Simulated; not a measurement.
A 46-atom cell of S vacancy + S vacancy in monolayer 1H WS2, charge 0, off equilibrium (a step of a relaxation). Calculation: PBE, PAW (plane waves to 420 eV). 3×3×1 Γ-centred k-points, no spin polarisation. The relaxation began from host sites, with small random moves.

```
46
Lattice="12.750 0.000 0.000 -6.375 11.041 0.000 0.000 0.000 20.000" Properties=species:S:1:pos:R:3 pbc="T T T"
W      0.128     1.760     9.990
W     -1.579     4.596    10.000
S      0.030     3.593    11.559
S      0.022     3.618     8.429
W     -3.189     7.372     9.996
S     -1.598     6.436    11.572
S     -1.595     6.438     8.431
W     -4.786    10.275    10.014
S     -3.242     9.229    11.569
S     -3.240     9.263     8.435
W      3.055     1.768     9.999
S      4.713     0.963    11.550
S      4.729     0.930     8.447
W      1.595     4.562     9.989
S      3.173     3.632    11.551
S      3.164     3.614     8.426
W     -0.004     7.360    10.004
S      1.596     6.433    11.559
S      1.593     6.437     8.440
W     -1.637    10.141    10.012
S     -0.011     9.209    11.569
S     -0.020     9.203     8.444
W      6.369     1.834     9.999
S      7.968     0.925    11.573
S      7.965     0.922     8.427
W      4.769     4.600     9.991
S      6.368     3.683    11.567
S      6.366     3.677     8.430
W      3.193     7.360     9.997
S      4.786     6.437    11.568
S      4.788     6.442     8.424
W      1.584    10.126     9.998
S      3.191     9.205    11.562
S      3.193     9.209     8.443
W      9.563     1.834     9.996
S     11.203     0.931    11.566
S     11.202     0.932     8.429
W      7.967     4.598     9.995
S      9.566     3.677    11.565
S      9.567     3.682     8.431
W      6.372     7.375     9.996
S      7.967     6.439    11.560
S      7.969     6.446     8.428
W      4.811    10.145    10.014
S      6.418     9.229    11.571
S      6.431     9.279     8.454
```

Which atoms (counted from 1) feel the largest forces, and how much energy is released by the end of this relaxation?


```
atom     Fx     Fy     Fz  size (eV/Å)
----  -----  -----  -----  -----------
S36    0.43   0.15  -0.08         0.46
S13   -0.43   0.06  -0.07         0.44
S45    0.13   0.42  -0.01         0.44
S37    0.39   0.01   0.15         0.42
S12   -0.29  -0.21   0.20         0.41
S9    -0.10   0.40  -0.01         0.41
S15   -0.19  -0.36   0.03         0.41
```
Relaxation lowers the energy by 0.12 eV.
